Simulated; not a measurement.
Start of a relaxation of W(C,N) alloy cell W2CN (WC type start), prepared with a machine-learned potential:

```xyz
16
Lattice="-2.8999 5.0214 0.0003 -2.8999 -5.0214 0.0003 2.8992 0.0000 5.7751" Properties=species:S:1:pos:R:3 pbc="T T T"
W     -1.4240    -2.5188     0.0289
W     -1.4414    -2.5272     2.8835
W     -2.8807     0.0209     0.0133
W     -2.9195     0.0209     2.8752
W      0.0041    -0.0036     0.0138
W     -0.0045    -0.0036     2.8740
W     -1.4588     2.4942     0.0046
W     -1.4763     2.5026     2.8592
C     -2.9001     3.3460     1.4442
N     -0.0007    -1.6717     4.3427
C     -1.4501     0.8436     1.4651
N     -1.4505     0.8338     4.3318
C     -4.3501     0.8436     1.4233
C      1.4495     0.8374     4.3314
N     -2.9001    -1.6726     1.4442
N     -0.0003     3.3497     4.3205
```

All values below come from PBE (plane waves to 420 eV, PAW). Spin–orbit coupling is left out. Its k-point mesh 7×7×6, Fermi–Dirac width 0.05 eV.

Held fixed: nothing of the cell; free forces relaxed under 0.03 eV/Å.

Q: What does it relax into, and how much energy is released?

A: The energy falls by 0.118 eV, and the end has space group C2, which the start had and the run cannot lower.

```xyz
16
Lattice="-2.9066 5.0294 -0.0009 -2.9066 -5.0294 -0.0009 2.9083 0.0000 5.6964" Properties=species:S:1:pos:R:3 pbc="T T T"
W     -1.4453    -2.5188     0.0128
W     -1.4489    -2.5227     2.8424
W     -2.8999     0.0102     0.0046
W     -2.9124     0.0102     2.8414
W     -0.0030     0.0025     0.0099
W      0.0039     0.0025     2.8378
W     -1.4568     2.5067     0.0045
W     -1.4604     2.5106     2.8340
C     -2.9061     3.3491     1.4230
N      0.0007    -1.6807     4.2764
C     -1.4506     0.8422     1.4229
N     -1.4520     0.8416     4.2712
C     -4.3616     0.8422     1.4231
C      1.4546     0.8435     4.2721
N     -2.9061    -1.6818     1.4230
N      0.0019     3.3488     4.2668
```
